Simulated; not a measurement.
Band offsets of InAs less AlAs at a (001) junction, both in the zinc blende type on the lattice of AlAs strained by +2 %, plain interfaces, from a 6/6 superlattice relaxed at PBE. Every level ran on that geometry; hybrids on coarser meshes.

Values marked by level come from PBE (plane waves to 420 eV, PAW); HSE06 (plane waves to 420 eV, PAW); HSE06 with spin-orbit coupling (plane waves to 420 eV, PAW). Geometries and values that name no level are of the first. Values not marked SOC have no spin–orbit coupling; PBE gaps are too small against experiment. Its k-point mesh 8×8×1, Fermi–Dirac width 0.01 eV. HSE06 ran on meshes of its own (5×5×4, 5×5×3, 4×4×1, 4×4×3); its edges and gaps are taken over the mesh and over extra points off it, mostly where PBE has its edges.

```csv
level,valence offset (eV),conduction offset (eV),alignment
HSE06,+0.66,-1.09,type I
HSE06+SOC,+0.72,-1.07,type I
```

Why is there no PBE row?

PBE closes the gap, or all but closes it, in a layer or in the superlattice, so band counts don't tell its edges and its line-up can't be trusted.
